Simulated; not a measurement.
Consider a 15-atom supercell of KNbO3 in the cubic perovskite structure (space group Pm-3m, No. 221; a = 3.996 Å) at its relaxed geometry.

Method: r2SCAN (PAW, no spin-orbit coupling), earlier PAW set.

Before the change:

| Item | Value |
|---|---|
| Pressure | 0.0 GPa |
| Mean distance from the defect site to its nearest host atoms | 283 pm |

The change: a neutral K vacancy, atoms relaxed at fixed cell, starting from a slightly rattled geometry.

Problem. Predict the new largest displacement of a host atom from its site in the perfect cell.

Solution. The largest displacement of a host atom from its site in the perfect cell comes out as 0.17 Å.

Problem. What does the calculation give for the pressure after the change?

Solution. The pressure goes from zero to -0.7 GPa.

Problem. What happens to the mean distance from the defect site to its nearest host atoms?

Solution. The mean distance from the defect site to its nearest host atoms is nearly the same (283 pm against 282 pm).

The magnetic state is the one reached from the starting moments; the real material's order can differ, and small cells can't hold many antiferromagnetic ones. In so small a cell the defect repeats every few ångströms: this is an ordered compound, not a dilute defect. The mesh was chosen for an insulator and is coarse for the gapless case. No Hubbard U is applied, and correlation can decide whether such a compound is a metal. Many cubic perovskites are stable only at high temperature; tilts and polar distortions were not tested. The defect cell is spin-polarised and ends with 1.0 μB. This is not the structure that KNbO3 has at room temperature and ambient pressure.
